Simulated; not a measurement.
The reference is Ge in the diamond structure (space group Fd-3m, No. 227; a = 5.6744 Å). Axes: x, y, z lie along the cube axes.

The values are results of DFT with r2SCAN, PAW potentials and a 500 eV plane-wave cutoff, without spin-orbit coupling, not measurements.

A first run, uniaxial strain ε_xx = −0.64 %, gives secant values C11 ≈ 130 GPa and C12 ≈ 45 GPa from its stress. A second run applies biaxial strain +0.87 %, plane normal [001], relaxed out of plane.

**Question.** What does linear elasticity predict for −ε⊥/ε∥ in the second run, and what does the run give?

**Answer.** Linear elasticity: 2 C12/C11 = 0.69. The run gives 0.68; the two agree within the rounding of C11 and C12, so the small difference says nothing about nonlinear terms.

Stability against distortions was not tested.
